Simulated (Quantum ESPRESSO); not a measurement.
**Worked example: self-consistent single point of MnPt3 (Pm-3m, 4 atoms in the cell) in Quantum ESPRESSO**

Level of theory: PBEsol, SSSP 1.1.2 efficiency (PBE) pseudopotentials (plane waves; Quantum ESPRESSO).

Input:

```fortran
&control
  calculation = 'scf'
  prefix = 'run'
  outdir = './tmp'
  pseudo_dir = './'
  verbosity = 'high'
  tprnfor = .true.
  tstress = .true.
/
&system
  ibrav = 1
  celldm(1) = 7.3699318860
  nat = 4
  ntyp = 2
  ecutwfc = 50
  ecutrho = 400
  occupations = 'smearing'
  smearing = 'gauss'
  degauss = 0.0073499
  nspin = 2
  starting_magnetization(1) = 0.267
  input_dft = 'pbesol'
/
&electrons
  conv_thr = 1e-10
  mixing_beta = 0.4
/
ATOMIC_SPECIES
Mn    54.9380  mn_pbe_v1.5.uspp.F.UPF
Pt   195.0840  pt_pbe_v1.4.uspp.F.UPF
ATOMIC_POSITIONS angstrom
Mn    0.0000000000    0.0000000000    0.0000000000
Pt    0.0000000000    1.9500000000    1.9500000000
Pt    1.9500000000    0.0000000000    1.9500000000
Pt    1.9500000000    1.9500000000    0.0000000000
K_POINTS automatic
5 5 5  0 0 0
```

The program printed (abridged):

```
     G-vector sticks info
     --------------------
     sticks:   dense  smooth     PW     G-vecs:    dense   smooth      PW
     Sum        1741     869    249                54339    19213    2969

     bravais-lattice index     =            1
     lattice parameter (alat)  =       7.3699  a.u.
     unit-cell volume          =     400.3045 (a.u.)^3
     number of atoms/cell      =            4
     number of atomic types    =            2
     number of electrons       =        63.00
     number of Kohn-Sham states=           38
     kinetic-energy cutoff     =      50.0000  Ry
     charge density cutoff     =     400.0000  Ry
     scf convergence threshold =      1.0E-10
     mixing beta               =       0.4000
     number of iterations used =            8  plain     mixing
     Exchange-correlation= PBESOL
                           (   1   4  10   8   0   0   0)

     crystal axes: (cart. coord. in units of alat)
               a(1) = (   1.000000   0.000000   0.000000 )
               a(2) = (   0.000000   1.000000   0.000000 )
               a(3) = (   0.000000   0.000000   1.000000 )

     reciprocal axes: (cart. coord. in units 2 pi/alat)
               b(1) = (  1.000000  0.000000  0.000000 )
               b(2) = (  0.000000  1.000000  0.000000 )
               b(3) = (  0.000000  0.000000  1.000000 )

     ./mn_pbe_v1.5.uspp.F.UPF
     Pseudo is Ultrasoft + core correction, Zval = 15.0
     Using radial grid of  859 points,  6 beta functions with:
     Q(r) pseudized with  8 coefficients,  rinner =    0.950   0.950   0.950
                                                       0.950   0.950

     ./pt_pbe_v1.4.uspp.F.UPF
     Pseudo is Ultrasoft + core correction, Zval = 16.0
     Using radial grid of  985 points,  6 beta functions with:
     Q(r) pseudized with  8 coefficients,  rinner =    1.300   1.300   1.300
                                                       1.300   1.300

   [... lines left out ...]
         3        Pt     tau(   3) = (   0.5000000   0.0000000   0.5000000  )
         4        Pt     tau(   4) = (   0.5000000   0.5000000   0.0000000  )

   Crystallographic axes

     site n.     atom                  positions (cryst. coord.)
         1        Mn     tau(   1) = (  0.0000000  0.0000000  0.0000000  )
         2        Pt     tau(   2) = (  0.0000000  0.5000000  0.5000000  )
         3        Pt     tau(   3) = (  0.5000000  0.0000000  0.5000000  )
         4        Pt     tau(   4) = (  0.5000000  0.5000000  0.0000000  )

     number of k points=    10  Gaussian smearing, width (Ry)=  0.0073
                       cart. coord. in units 2pi/alat
        k(    1) = (   0.0000000   0.0000000   0.0000000), wk =   0.0080000
        k(    2) = (   0.0000000   0.0000000   0.2000000), wk =   0.0480000
        k(    3) = (   0.0000000   0.0000000   0.4000000), wk =   0.0480000
   [... 7 lines left out ...]

     Dense  grid:    54339 G-vectors     FFT dimensions: (  48,  48,  48)

     Smooth grid:    19213 G-vectors     FFT dimensions: (  36,  36,  36)

     Initial potential from superposition of free atoms

     starting charge      60.9999, renormalised to      63.0000

     negative rho (up, down):  2.912E-01 2.914E-01
     Self-consistent Calculation

     iteration #  1     ecut=    50.00 Ry     beta= 0.40
     Davidson diagonalization with overlap

---- Real-time Memory Report at c_bands before calling an iterative solver
           220 MiB given to the printing process from OS
            74 MiB allocation reported by mallinfo(arena+hblkhd)
------------------
     ethr =  1.00E-02,  avg # of iterations =  2.0

     negative rho (up, down):  2.743E-01 2.724E-01

     total energy              =    -841.07943846 Ry
     estimated scf accuracy    <       4.14503144 Ry

     total magnetization       =     3.81 Bohr mag/cell
     absolute magnetization    =     3.86 Bohr mag/cell

     iteration #  2     ecut=    50.00 Ry     beta= 0.40
     Davidson diagonalization with overlap

---- Real-time Memory Report at c_bands before calling an iterative solver
           269 MiB given to the printing process from OS
           100 MiB allocation reported by mallinfo(arena+hblkhd)
------------------
     ethr =  6.58E-03,  avg # of iterations =  2.0

   [... lines left out ...]
------------------
     ethr =  2.56E-12,  avg # of iterations =  1.9

     negative rho (up, down):  2.729E-01 2.677E-01

     total energy              =    -841.96219144 Ry
     estimated scf accuracy    <          4.7E-10 Ry

     total magnetization       =     4.18 Bohr mag/cell
     absolute magnetization    =     4.41 Bohr mag/cell

     iteration # 18     ecut=    50.00 Ry     beta= 0.40
     Davidson diagonalization with overlap

---- Real-time Memory Report at c_bands before calling an iterative solver
           281 MiB given to the printing process from OS
           109 MiB allocation reported by mallinfo(arena+hblkhd)
------------------
     ethr =  7.54E-13,  avg # of iterations =  1.6

     negative rho (up, down):  2.729E-01 2.677E-01

     Magnetic moment per site  (integrated on atomic sphere of radius R)
     atom   1 (R=0.292)  charge= 13.6789  magn=  3.7237
     atom   2 (R=0.292)  charge= 14.0274  magn=  0.1475
     atom   3 (R=0.292)  charge= 14.0274  magn=  0.1475
     atom   4 (R=0.292)  charge= 14.0274  magn=  0.1475
     End of self-consistent calculation

 ------ SPIN UP ------------

          k = 0.0000 0.0000 0.0000 (  2373 PWs)   bands (ev):

   -60.3166 -32.2603 -32.2603 -32.2603 -32.0242 -32.0242 -32.0242 -31.9212
   -31.9212 -31.9212 -29.0668 -29.0668 -29.0668  10.8153  13.6467  14.2594
    14.2594  14.4657  14.4657  14.4657  17.2987  17.2987  17.2987  19.0598
    19.0598  20.2774  20.2774  20.4725  20.4725  20.4725  20.7548  21.2113
    21.2113  21.2113  22.3521  22.3521  22.3521  28.9948

     occupation numbers
     1.0000   1.0000   1.0000   1.0000   1.0000   1.0000   1.0000   1.0000
     1.0000   1.0000   1.0000   1.0000   1.0000   1.0000   1.0000   1.0000
     1.0000   1.0000   1.0000   1.0000   1.0000   1.0000   1.0000   1.0000
     1.0000   1.0000   1.0000   0.9739   0.9739   0.9739   0.0202   0.0000
     0.0000   0.0000   0.0000   0.0000   0.0000   0.0000

          k = 0.0000 0.0000 0.2000 (  2401 PWs)   bands (ev):

   -60.3166 -32.2425 -32.2425 -32.2293 -32.0298 -32.0298 -32.0254 -31.9543
   -31.9332 -31.9332 -29.0694 -29.0678 -29.0678  11.3282  13.9632  14.3981
    14.6514  14.6601  14.7704  14.7704  17.0138  17.5039  17.5039  18.7604
    19.1265  19.1265  19.1669  19.8139  20.0253  20.2915  20.2915  20.3717
    20.4299  20.4677  21.2125  24.4014  24.4014  28.7041

     occupation numbers
     1.0000   1.0000   1.0000   1.0000   1.0000   1.0000   1.0000   1.0000
     1.0000   1.0000   1.0000   1.0000   1.0000   1.0000   1.0000   1.0000
     1.0000   1.0000   1.0000   1.0000   1.0000   1.0000   1.0000   1.0000
     1.0000   1.0000   1.0000   1.0000   1.0000   1.0000   1.0000   0.9996
     0.9945   0.9778   0.0000   0.0000   0.0000   0.0000

   [... 8 blocks of this kind left out ...]

 ------ SPIN DOWN ----------

          k = 0.0000 0.0000 0.0000 (  2373 PWs)   bands (ev):

   -56.1118 -32.1323 -32.1323 -32.1323 -31.8943 -31.8943 -31.8943 -31.7912
   -31.7912 -31.7912 -24.9666 -24.9666 -24.9666  10.9522  13.7813  14.6317
    14.6317  14.7115  14.7115  14.7115  17.9750  17.9750  17.9750  19.7137
    19.7137  20.8815  21.3593  21.3593  21.3593  22.5809  22.5809  22.5809
   [... lines left out ...]

   [... 8 blocks of this kind left out ...]

     the Fermi energy is    20.6098 ev

!    total energy              =    -841.96219144 Ry
     estimated scf accuracy    <          6.8E-12 Ry
     smearing contrib. (-TS)   =      -0.00182556 Ry
     internal energy E=F+TS    =    -841.96036588 Ry

     The total energy is F=E-TS. E is the sum of the following terms:
     one-electron contribution =    -157.56890569 Ry
     hartree contribution      =     129.03622866 Ry
     xc contribution           =    -195.91581148 Ry
     ewald contribution        =    -617.51187737 Ry

     total magnetization       =     4.18 Bohr mag/cell
     absolute magnetization    =     4.41 Bohr mag/cell

     convergence has been achieved in  18 iterations

     negative rho (up, down):  2.729E-01 2.677E-01

     Forces acting on atoms (cartesian axes, Ry/au):

     atom    1 type  1   force =     0.00000000    0.00000000    0.00000000
   [... zero for the other atoms too ...]

     Total force =     0.000000     Total SCF correction =     0.000000

     negative rho (up, down):  2.729E-01 2.677E-01
          total   stress  (Ry/bohr**3)                   (kbar)     P=      -50.21
  -0.00034134   0.00000000   0.00000000          -50.21        0.00        0.00
   0.00000000  -0.00034134   0.00000000            0.00      -50.21        0.00
   0.00000000   0.00000000  -0.00034134            0.00        0.00      -50.21

   JOB DONE.
```

The run converged in 18 iterations.

The starting cell comes from a database of published, mostly measured structures (it also holds non-ambient and calculated ones), without a prior relaxation at this level. With one magnetic atom in the cell only a parallel order is possible. With a pressure of about -5 GPa the cell is away from its equilibrium volume at this level.

Cost on one core of a shared machine: roughly 40 s.
